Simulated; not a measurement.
Band offset of AlN/GaN (10-10) on SiC by the potential line-up, from a (10-10) superlattice of 4 layers of AlN and 4 of GaN (both in the wurtzite type), in-plane lattice that of SiC; the cell holds Al8N16Ga8. The bulk edges are those of AlN and GaN strained to the same in-plane lattice, not of the free crystals. Offsets are the edge of GaN less that of AlN.

Levels used, each named beside its values: PBE (plane waves to 420 eV, PAW); HSE06 (plane waves to 420 eV, PAW). Geometries and values that name no level are of the first. No spin–orbit coupling; PBE gaps are too small against experiment. Its k-point mesh 8×5×1, Fermi–Dirac width 0.01 eV. HSE06 ran on meshes of its own (6×4×4); its edges and gaps are taken over the mesh and over extra points off it, mostly where PBE has its edges.

| quantity (eV) | AlN | GaN |
|---|---|---|
| valence edge over the bulk's mean potential (HSE06) | 2.628 | 3.930 |
| conduction edge over the same (HSE06) | 8.081 | 7.081 |

In the superlattice the mean electrostatic potential energy in GaN lies -0.314 eV against that in AlN (PBE).

### Question
Work out the offsets and the type of alignment.

### Answer
Valence: 3.930 − (2.628) + (-0.314) = +0.99 eV. Conduction: 7.081 − (8.081) + (-0.314) = -1.31 eV. The junction is type I (straddling).
